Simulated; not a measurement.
The (100) surface of diamond, unpaired: 0 pairs of surface atoms bonded, no caps (bottom of the slab: surface atoms bonded in pairs, unlike the top, one H on each, free to relax)

Level of theory: PBE (plane waves to 420 eV, PAW).

Set-up: 26 atoms, 11.0 Å thick at the start with caps and adatoms (thin: gaps and levels are the slab's own); mesh 5x9x1; 0.025 eV smearing; dipole correction on; 4 atoms held, the rest relaxed; no symmetry imposed; no spin (in PBE a spin-polarised start ends 0.13 eV a cell lower), no spin-orbit, no U. The slab shows no gap on its mesh. In PBE it lies 1.48 eV a 1x1 cell over the lowest computed structure of the same composition (1 pair of surface atoms bonded, no caps, spin-polarised start).

| Property | Value |
|---|---|
| work function of the top face | 7.26 eV |
| energy released by relaxation (both faces, a 2x1 cell) | 1.32 eV |
| cost | around 4 core-minutes (rough) |
